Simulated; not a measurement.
System: cubic perovskite BaZrO3. Method: PBE (PAW).

Run with plane-wave cutoff 520 eV, 6×6×6 k mesh, perturbation theory, scalar-relativistic PAW data made under PBE.

Computed at the level's own relaxed cell.

Harmonic phonon frequencies (cm⁻¹; i marks an imaginary mode; at Γ without the LO shift):

```
q point                                                frequencies
-------  ---------------------------------------------------------
Γ               0 0 0 87 87 87 181 181 181 186 186 186 471 471 471
X        74 74 113 113 126 188 188 210 222 255 255 417 455 455 689
M          57 75 75 75 134 197 197 265 265 336 336 393 436 513 739
R         51i 51i 51i 92 92 92 292 292 292 354 354 354 502 502 769
```

Imaginary modes appear, so the structure is dynamically unstable at this level.

Note: the relaxation could not lower the start's symmetry, so the cell can be a saddle point above a distorted one; the run finds an imaginary mode (51i cm⁻¹), so the cell is a saddle point at this level.
